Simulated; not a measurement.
Ga3Co (space group P4_2/mnm, No. 136; non-magnetic)

Space group P4₂/mnm (No. 136); a = b = 6.168 Å, c = 6.361 Å, α = β = γ = 90.00°

```tsv
atom	site	symmetry	x	y	z
Ga	4c	2/m..	0.0000	0.5000	0.0000
Ga	8j	..m	0.1521	0.1521	0.2444
Co	4g	m.2m	0.3461	0.3461	0.5000
```

Level of theory: DFT with PBEsol, PAW potentials and a 420 eV plane-wave cutoff, spin-orbit coupling left out. Γ-centred 6×6×6 mesh, Fermi–Dirac width 0.05 eV.

| Quantity | Value |
|---|---|
| Volume per atom | 15.13 Å³ |
| Density | 7.36 g/cm³ |
| Band gap | zero |
| Total energy | -4080.951 eV/atom (σ→0; compares only within this code and set-up) |

No phonon test of stability was made. Starting moments died away, wholly or in part, for the base; another magnetic solution may exist. The final runs are not spin-polarised.
